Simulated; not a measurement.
Worked example: self-consistent single point of ZnS (P6_3mc, 8 atoms in the cell) in the unnamed code.

Computed with PBEsol, PAW files made with PBE (plane waves; the unnamed code).

```yaml
crystal:
  lattice:
    - [3.88551, 0.00000, 0.00000]
    - [-1.94276, 3.36495, 0.00000]
    - [0.00000, 0.00000, 12.70290]
  atoms:
    - { symbol: Zn, position: [0.66667, 0.33333, 0.74993] }
    - { symbol: Zn, position: [0.33333, 0.66667, 0.24993] }
    - { symbol: Zn, position: [0.00000, 0.00000, 0.50000] }
    - { symbol: Zn, position: [0.00000, 0.00000, 0.00000] }
    - { symbol: S, position: [0.66667, 0.33333, 0.93773] }
    - { symbol: S, position: [0.33333, 0.66667, 0.43773] }
    - { symbol: S, position: [0.00000, 0.00000, 0.68734] }
    - { symbol: S, position: [0.00000, 0.00000, 0.18734] }
```

Reference input (self-consistent single point, DFT, PBE, plane waves, PAW files): basis.ecutwfc = 30.9 Ry; kpoints.mp_grid.grid = 5 5 2; hamiltonian.xc = pbe; hamiltonian.pseudopotentials = {kind: paw} (the program's default PAW files); scf.occupations.method = fixed. This run's input differs from it in these lines:

Unnamed-code input:
```diff
@@ -21,3 +21,3 @@
 hamiltonian:
-  xc: pbe
+  xc: pbesol
   pseudopotentials:
```

The program printed (abridged):

```
SCF iter   1: F=—  HF=-16669.867497 eV  |F-HF|=—  |Δ(HF+E_count)|=         —  Δρ=3.85e-2  dr2=1.35e0  ethr=3.10e-3  ⟨swp⟩=4.9  Hψ=1805  notcnv=0  defer=40
all-band conjugate gradients solve this SCF's bands
preconditioner: auto → Resta (q_TF=auto, 2.374 Å⁻¹)
SCF iter   2: F=—  HF=-16669.579551 eV  |F-HF|=—  |Δ(HF+E_count)|=   2.88e-1  Δρ=1.49e-2  dr2=2.75e-1  ethr=1.87e-3  ⟨swp⟩=2.0  Hψ=862  notcnv=0  defer=58
   [... lines left out ...]
SCF iter   7: F=—  HF=-16669.519436 eV  |F-HF|=—  |Δ(HF+E_count)|=   1.36e-4  Δρ=9.24e-5  dr2=6.44e-6  ethr=1.79e-7  ⟨swp⟩=2.0  Hψ=769  notcnv=0  defer=55
SCF iter   8: F=—  HF=-16669.519439 eV  |F-HF|=—  |Δ(HF+E_count)|=   3.79e-6  Δρ=4.33e-5  dr2=1.58e-6  ethr=8.95e-9  ⟨swp⟩=2.0  Hψ=744  notcnv=0  defer=36
SCF iter   9: F=—  HF=-16669.519439 eV  |F-HF|=—  |Δ(HF+E_count)|=   4.72e-7  Δρ=1.12e-5  dr2=1.75e-7  ethr=2.20e-9  ⟨swp⟩=2.0  Hψ=731  notcnv=0  defer=36
SCF iter  10: F=-16669.519439 eV  HF=-16669.519439 eV  |F-HF|=2.11e-8  |Δ(HF+E_count)|=   1.94e-7  Δρ=3.00e-6  dr2=1.86e-8  ethr=1.39e-10  ⟨swp⟩=15.3  Hψ=2713  notcnv=0
SCF 1 converged in 10 iterations: F = -16669.519439 eV  dr2 = 1.86e-8
Free energy (F): -16669.519439 eV
Internal energy: -16669.519439 eV  (E = F + TS)
E sigma→0 (E₀):  -16669.519439 eV
Fermi energy:    5.038465 eV
--- Forces (eV/Å), atoms counted from 1 ---
  atom   1  Zn     0.00000000    -0.00000000     0.00844926
  atom   2  Zn    -0.00000000     0.00000000     0.00844926
  atom   3  Zn     0.00000000    -0.00000000     0.00303298
  atom   4  Zn    -0.00000000     0.00000000     0.00303298
  atom   5  S      0.00000000    -0.00000000    -0.00878220
  atom   6  S     -0.00000000     0.00000000    -0.00878220
  atom   7  S      0.00000000     0.00000000    -0.00270838
  atom   8  S      0.00000000    -0.00000000    -0.00270838
--- Stress (GPa, compression-positive) ---
       -5.056732       0.000000      -0.000000
        0.000000      -5.056732       0.000000
       -0.000000       0.000000      -5.132811
  P = ⅓ Tr σ = -5.0821 GPa (-50.821 kbar)
  The stress holds the Pulay correction. Without it, at fixed plane waves, as pw.x and ABINIT print it: P = -5.1483 GPa
```

The run converged in 10 iterations. Against the reference run the pressure goes from -1.84 to -5.08 GPa, the largest force moves little (0.011 to 0.009 eV/Å) and the gap on the mesh goes from 1.920 to 1.788 eV.

The starting cell comes from a database of computed structures (which also holds hypothetical and non-ambient phases and stackings), without a prior relaxation at this level. Its lattice was rescaled by a random factor within 2.5 % of one. With a pressure of about -5 GPa the cell is away from its equilibrium volume at this level. The unnamed code's pressure includes its estimate of the finite-basis (Pulay) stress.
